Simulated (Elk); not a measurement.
**Convergence study of the basis cutoff for Lu (P-3m1, 2 atoms in the cell)**

```yaml
crystal:
  lattice:
    - [1.74125, -3.01593, 0.00000]
    - [1.74125, 3.01593, 0.00000]
    - [0.00000, 0.00000, 5.52225]
  atoms:
    - { symbol: Lu, position: [0.33333, 0.66667, 0.25905] }
    - { symbol: Lu, position: [0.66667, 0.33333, 0.75000] }
```

Computed with PBE, all-electron FP-LAPW, Elk's shipped species files, LAPW+lo basis run with Elk.

Base settings: xctype = 20; rgkmax = 7.5; stype = 3; swidth = 0.00367493 Ha; ngridk = 4 4 2; gmaxvr = 16 1/bohr; nxoapwlo = 1.

The second cell is the first with its lattice scaled by 0.98.

The mesh stays at the base's, so the ladder's end is converged at best in this setting alone.

Only quantities that move along the ladder and can be compared are tabulated.

The starting cell has typed, rounded lattice constants, without a prior relaxation at this level. Its lattice was rescaled by up to half a per cent. One atom was moved a little off its site on purpose. Values depend on the basis (sphere radii, cutoffs, local orbitals), which need not be converged. Without a gap this mesh is coarse (it stands for a supercell whose shortest vector is 11 Å).

```csv
rgkmax,free energy less the last step's (meV/atom),energy of the compressed cell less the first (meV/atom)
4.44,4970.19,268.90
4.74,4359.27,-89.00
5.03,3371.58,-41.55
5.3,2702.00,-5.14
5.56,2105.23,45.06
5.81,1703.42,-23.54
6.27,1040.57,-4.56
6.71,658.07,4.16
7.12,405.40,22.74
7.5,258.64,30.18
7.87,154.83,30.82
8.22,97.51,27.73
8.71,47.40,26.21
9.19,19.87,27.86
9.92,0.00,28.89
```

Coarsest rgkmax that holds the energy of the compressed cell less the first within 0.5 meV/atom: not settled: the last two steps still differ by 1.0 meV/atom, over half the tolerance, so the ladder does not show it.

Coarsest rgkmax that holds the free energy within 5 meV/atom: not settled: the last two steps still differ by 20 meV/atom, over half the tolerance, so the ladder does not show it.
